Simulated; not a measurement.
Starting geometry of a relaxation of a model of amorphous Si18K12O42, as a machine-learned potential (CHGNet) left it. It is a model cell: composition and starting density were chosen by hand, and all elements were melted together.

```xyz
72
Lattice="10.5947 0.0000 0.0000 0.0000 10.5947 0.0000 0.0000 0.0000 10.5947" Properties=species:S:1:pos:R:3 pbc="T T T"
Si     1.2179     5.0238     6.5667
Si     9.0334     4.1494     7.7756
Si     2.0804     3.1404     4.3213
Si     3.5630     8.1151     2.3773
Si     2.7910     5.5897     9.1682
Si    10.4922     6.5449     4.2960
Si     6.9643     8.3149     7.9586
Si     7.8450     6.2398     5.9931
Si     8.0670     2.2686     5.4555
Si     3.8461     4.8588     2.6633
Si     6.3252     0.6812     7.4869
Si    10.3929     1.2756     3.5210
Si     6.6820     4.7261     3.7639
Si     3.0910     7.9667     9.9324
Si     0.7517     9.0754     3.4112
Si     9.6239    10.1606     1.1608
Si     3.1530     3.5656    10.5444
Si     4.1105     9.2465     7.5397
K      7.4792     9.5223     4.0540
K      4.8977     0.4768     0.6281
K      6.4219     4.8226     9.8932
K      6.7480     7.5531     1.2721
K      4.4766     3.1144     6.7386
K      1.4818     0.7336     9.0166
K      8.3124     1.4214     9.9054
K     10.0247     4.0299     1.4656
K      3.7180    10.4378     4.6125
K      3.9183     6.7480     5.4437
K      0.3120     8.3058     7.2517
K     10.0228     7.1169     0.1035
O      6.9318     1.1913     5.9951
O      7.8236     5.1776     7.2388
O      0.6584     2.6432     3.6107
O      3.9028     4.1695     9.1742
O      0.7433     0.0186     4.0151
O      4.0558     6.6437     9.6980
O      9.1814     6.0245     5.1235
O      2.4511     4.4751     3.4085
O      3.8515     6.4953     2.4898
O      2.9881     8.4689     0.8747
O      1.8938     4.7151    10.3314
O      6.2040     1.8322     8.5618
O      0.0789     9.0868     1.9457
O      2.8541     2.0247     0.0546
O      7.2367     9.9651     7.9345
O     10.5944     6.1393     2.7926
O      3.6105     9.3292     9.1489
O      2.2862     8.4932     3.3879
O      7.3254     3.4168     4.5800
O      5.0490     4.4446     3.6855
O      7.7806     7.7784     6.5666
O      4.8644     8.9634     2.7288
O      2.8771     8.9040     6.6164
O     10.1295    10.2254    10.2349
O     10.4534     8.2275     4.4946
O      9.0600     1.3671     4.4908
O      4.7927     0.1111     7.1223
O      8.0946     9.8073     1.4865
O      1.7605     7.1900     9.3642
O      6.6113     5.9501     4.9528
O      2.4643     5.4847     7.5267
O      1.1086     6.1957     5.4263
O      4.0690     4.1118     1.2404
O      8.8979     3.8450     9.3235
O      5.3601     8.1586     7.4786
O      9.9532     1.0655     1.9602
O     10.4700     4.9138     7.4617
O      8.9267     2.8514     6.7204
O      7.3439     5.0853     2.3723
O      1.5980     3.6233     5.8508
O      3.2862     2.1596     4.4842
O      7.3901     7.5575     9.2784
```

All values below come from PBE, scalar-relativistic without spin-orbit coupling (plane waves to 420 eV, PAW). Sampling: the zone centre alone; Fermi-Dirac width 0.02 eV; no spin polarisation. The cell may change its volume and shape.

Neighbours within Si-Si 2.60 Å, Si-K 3.45 Å, Si-O 2.06 Å, K-K 4.47 Å, K-O 3.50 Å, O-O 1.58 Å count as bonded. Two cations that share two anions don't count as bonded, nor two that share one unless they lie closer than Si-Si 2.38 Å, Si-K 3.36 Å, K-K 4.34 Å.

What does the relaxation do?

The energy falls by 14 meV/atom in 27 steps, and the largest force component goes from 0.39 to 0.027 eV/Å. Self-consistency was reached. The volume changes by +4.3 %, to 1240.3 Å³ (the energy change holds a step of up to some meV/atom where a fresh plane-wave basis is taken at the new cell). Stress components of up to 0.1 GPa stay. Mean coordination at one set of cut-offs (metal atoms count anions alone where O, N, F or Cl are present): Si 4.06 to 4.06, K 6.17 to 6.00, O 3.50 to 3.45.

Which 6 atoms move most, and how (Å, apart from the cell's own change and a common shift)?


```
atom     dx     dy     dz
----  -----  -----  -----
K24   -0.92   1.36   0.64
K25   -0.78   0.45   0.71
K29    0.68   0.35  -0.42
K20   -0.58  -0.39  -0.50
O54   -0.49   0.62   0.08
O42   -0.14  -0.73   0.25
```
